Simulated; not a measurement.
A periodic model of amorphous carbon (C$_{64}$):

```yaml
crystal:
  lattice:
    - [8.59977, 0.00000, 0.00000]
    - [0.00000, 8.59977, 0.00000]
    - [0.00000, 0.00000, 8.59977]
  atoms:
    - { symbol: C, position: [0.45702, 0.09906, 0.68838] }
    - { symbol: C, position: [0.74959, 0.65844, 0.06810] }
    - { symbol: C, position: [0.46398, 0.86011, 0.49058] }
    - { symbol: C, position: [0.76735, 0.70845, 0.69515] }
    - { symbol: C, position: [0.72227, 0.38940, 0.95255] }
    - { symbol: C, position: [0.43140, 0.01217, 0.56092] }
    - { symbol: C, position: [0.65488, 0.14314, 0.87664] }
    - { symbol: C, position: [0.06381, 0.21069, 0.38965] }
    - { symbol: C, position: [0.19337, 0.71605, 0.14806] }
    - { symbol: C, position: [0.44989, 0.18624, 0.10787] }
    - { symbol: C, position: [0.47563, 0.74893, 0.19429] }
    - { symbol: C, position: [0.97896, 0.32976, 0.30693] }
    - { symbol: C, position: [0.50501, 0.07589, 0.84980] }
    - { symbol: C, position: [0.87283, 0.60369, 0.31830] }
    - { symbol: C, position: [0.14836, 0.41014, 0.76933] }
    - { symbol: C, position: [0.05829, 0.65393, 0.62844] }
    - { symbol: C, position: [0.39258, 0.11544, 0.96126] }
    - { symbol: C, position: [0.16891, 0.53485, 0.65479] }
    - { symbol: C, position: [0.23590, 0.16595, 0.90101] }
    - { symbol: C, position: [0.82664, 0.27982, 0.04244] }
    - { symbol: C, position: [0.35386, 0.31399, 0.16209] }
    - { symbol: C, position: [0.85349, 0.07322, 0.26414] }
    - { symbol: C, position: [0.63925, 0.31140, 0.83934] }
    - { symbol: C, position: [0.21726, 0.21868, 0.47163] }
    - { symbol: C, position: [0.08155, 0.13848, 0.96527] }
    - { symbol: C, position: [0.01897, 0.40896, 0.87112] }
    - { symbol: C, position: [0.60569, 0.15420, 0.15313] }
    - { symbol: C, position: [0.23415, 0.75538, 0.97846] }
    - { symbol: C, position: [0.84419, 0.26650, 0.22534] }
    - { symbol: C, position: [0.32071, 0.49143, 0.58714] }
    - { symbol: C, position: [0.21239, 0.93581, 0.44500] }
    - { symbol: C, position: [0.12332, 0.84738, 0.04300] }
    - { symbol: C, position: [0.98209, 0.27442, 0.95944] }
    - { symbol: C, position: [0.73680, 0.12515, 0.02292] }
    - { symbol: C, position: [0.87242, 0.02065, 0.10572] }
    - { symbol: C, position: [0.60629, 0.72420, 0.29493] }
    - { symbol: C, position: [0.02799, 0.99427, 0.03644] }
    - { symbol: C, position: [0.31785, 0.33190, 0.54322] }
    - { symbol: C, position: [0.32610, 0.82301, 0.40498] }
    - { symbol: C, position: [0.76578, 0.55066, 0.93218] }
    - { symbol: C, position: [0.65245, 0.75380, 0.98122] }
    - { symbol: C, position: [0.52105, 0.37446, 0.73527] }
    - { symbol: C, position: [0.45113, 0.51855, 0.69387] }
    - { symbol: C, position: [0.14562, 0.54499, 0.19685] }
    - { symbol: C, position: [0.00957, 0.49966, 0.27080] }
    - { symbol: C, position: [0.70393, 0.17628, 0.28706] }
    - { symbol: C, position: [0.59865, 0.77428, 0.45315] }
    - { symbol: C, position: [0.91571, 0.53701, 0.84851] }
    - { symbol: C, position: [0.65654, 0.67201, 0.82705] }
    - { symbol: C, position: [0.01592, 0.76266, 0.49855] }
    - { symbol: C, position: [0.92127, 0.63993, 0.72663] }
    - { symbol: C, position: [0.73749, 0.64440, 0.22848] }
    - { symbol: C, position: [0.32558, 0.75664, 0.25633] }
    - { symbol: C, position: [0.39149, 0.72750, 0.91062] }
    - { symbol: C, position: [0.25443, 0.28249, 0.79072] }
    - { symbol: C, position: [0.28696, 0.07164, 0.48505] }
    - { symbol: C, position: [0.73692, 0.74115, 0.53987] }
    - { symbol: C, position: [0.40299, 0.26157, 0.67750] }
    - { symbol: C, position: [0.98375, 0.06018, 0.37794] }
    - { symbol: C, position: [0.48184, 0.64772, 0.79688] }
    - { symbol: C, position: [0.26372, 0.42600, 0.17241] }
    - { symbol: C, position: [0.50112, 0.76475, 0.03337] }
    - { symbol: C, position: [0.87235, 0.69634, 0.44786] }
    - { symbol: C, position: [0.05256, 0.91520, 0.44240] }
```

Level of theory: PBE, scalar-relativistic without spin-orbit coupling (plane waves to 420 eV, PAW). Pressure and energy of the neutral cell: a 2×2×2 Γ-centred mesh, at the geometry relaxed on one k-point at (1/4, 1/4, 1/4); Fermi-Dirac width 0.05 eV; no spin polarisation.

The cell was made by melting and quenching with the CHGNet potential and then relaxed with DFT. The hot cell started wider than the set density and was brought back towards it in steps. It is the lowest in DFT energy of 2 quenches. It is a model cell: composition and starting density were chosen by hand, and all elements were melted together. No dispersion term was used. Its density started from a set value of 2.01 and ended at 2.01 g/cm³. The quench (nominally 820 K/ps over its main leg) was far faster than any real one, so the model tends to hold more defects than a real film. A cell of this size samples the disorder only roughly. The volume was held where the preparation left it.

**Question.** Give the pressure, the energy against reference phases and the spacing of the highest filled and lowest empty levels.

**Answer.** 
Pressure on a 2×2×2 Γ-centred mesh: -1.52 GPa
Largest force and stress component on that mesh (the relaxation ran on one k-point at (1/4, 1/4, 1/4)): 0.27 eV/Å and 6.0 GPa
Energy relative to graphite (lowest mix at this level among the phases computed, not always the ambient ones): 0.732 eV/atom
Gap on a 2×2×2 Γ-centred mesh (PBE): none (the highest filled and lowest empty bands, by electron count, overlap by 0.15 eV)

**Question.** At PBE and the zone centre, how localised are the states just below and above the Fermi level (participation number: the atoms over which a state spreads)?

**Answer.** The highest filled state is spread over 30.6 atoms' worth, largest on C50, with weights by element (charge in smoothed Voronoi cells) C 1.00. The lowest empty state is spread over 28.1 atoms' worth, largest on C31, with weights by element (charge in smoothed Voronoi cells) C 1.00.

The levels at the Fermi energy are partly filled. A closed spacing in one fast-quenched cell at PBE doesn't show the material to be a metal.

Bonds are counted up to C-C 1.80 Å.

A PBE run started with 1 μB on atoms that lack a bond or may hold spare charge lost its moments; other starts weren't tried.
